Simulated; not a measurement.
**N on the 1x1 (100) surface of rock-salt TiN (cut with top plane N + Ti), one in a 2x2 cell, started at the site 'bridge N-Ti (span 2.1 Å)'**

Host crystal: rock-salt TiN, a metal or without a clear band gap (PBE).

The numbers are results of r2SCAN, at the PBE geometry (plane waves to 500 eV, PAW), not measurements.

Slab: 33 atoms, 6.5 Å thick at the start under the adsorbate (thin: gaps and levels are the slab's own); k 5x5x1, smearing 0.1 eV, dipole-corrected; single point; on the structure that PBE left under its start's symmetry; no spin, no spin-orbit, no U, no dispersion correction. At the end it is bonded to N + 3 Ti. In PBE it is, or lies within 0.03 eV of, the lowest of the starts that converged; the order may differ at this level.

* **energy of the end state, in which the adsorbate paired with a surface N atom, against ½ N2(g) at the same level**: 1.25 eV
* **work function of the top face**: 3.92 eV
* **change of the work function**: 1.19 eV
* **change of the step from the bottom to the top vacuum level, against the clean slab**: 1.15 eV
* **height of the binding atom over the mean of the host atoms within 0.3 Å of the top one**: 1.175 Å
* **note**: in the relaxation the adsorbate left its starting site by 0.7 Å
* **cost**: roughly 2.4 core-minutes

A negative adsorption energy means that the adsorbate is more stable on the surface than in its reference.
